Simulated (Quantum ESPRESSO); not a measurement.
Troubleshooting Quantum ESPRESSO: a failed run on SrFe2P4O14 (P-1, 21 atoms in the cell). The aim is a self-consistent single point with DFT, LDA (PW92), plane waves, PseudoDojo standard norm-conserving (LDA) pseudopotentials.

Cell that was meant: a = 4.7053 Å, b = 6.9751 Å, c = 7.6836 Å, α = 89.83°, β = 87.59°, γ = 73.11°.

Part of the input:

```fortran
Fe    55.8450  Fe.upf
P     30.9738  P.upf
O     15.9990  O.upf
ATOMIC_POSITIONS {direct}
Sr    0.50000000    0.00000000    0.00000000
Fe    0.53433284   -0.00789285    0.81571499
Fe    0.21534136    0.70921692    0.00000000
```

The program printed (abridged):

```
     This program is part of the open-source Quantum ESPRESSO suite
     for quantum simulation of materials; please cite

 %%%%%%%%%%%%%%%%%%%%%%%%%%%%%%%%%%%%%%%%%%%%%%%%%%%%%%%%%%%%%%%%%%%%%%%%%%%%%%
     Error in routine read_cards (1):
     unknown option for ATOMIC_POSITION: ATOMIC_POSITIONS {DIRECT}
 %%%%%%%%%%%%%%%%%%%%%%%%%%%%%%%%%%%%%%%%%%%%%%%%%%%%%%%%%%%%%%%%%%%%%%%%%%%%%%

     stopping ...
```

The positions were written as Cartesian coordinates divided by the length a, not as fractions of the cell vectors.

Question: Read the log: what does the program object to, and what is the fix?

Answer: The fault is a value that the program does not know. The key takes a closed list of words, and names differ between codes. To fix it, use the accepted word that matches the units of the coordinates: here alat, since they are Cartesian in units of the lattice parameter. Another accepted word, such as crystal, would be read without complaint but give a wrong structure. The program stopped before any SCF iteration.

The sound input it was made from differs as follows (other fixes are possible):
```diff
-ATOMIC_POSITIONS {direct}
+ATOMIC_POSITIONS {alat}
```

With that input, the run converged in 20 iterations: free energy E − TS -14809.4023 eV; top of the valence band (on the code's own zero) 6.70 eV; gap on the k-point mesh 0.41 eV; pressure 8.43 GPa; largest force (vector length) 1.594 eV/Å (DFT, LDA (PW92), plane waves, PseudoDojo standard norm-conserving (LDA) pseudopotentials).

On the sound input: the starting cell comes from a database of published, mostly measured structures (it also holds non-ambient and calculated ones), without a prior relaxation at this level. Its lattice was rescaled by a random factor within 2.5 % of one. The magnetic order is ferromagnetic (10 μB per cell), as reached from the typed start; others, such as antiferromagnetic order, were not searched systematically. With a pressure of about 8 GPa the cell is away from its equilibrium volume at this level. Forces in this geometry exceed 1 eV/Å.
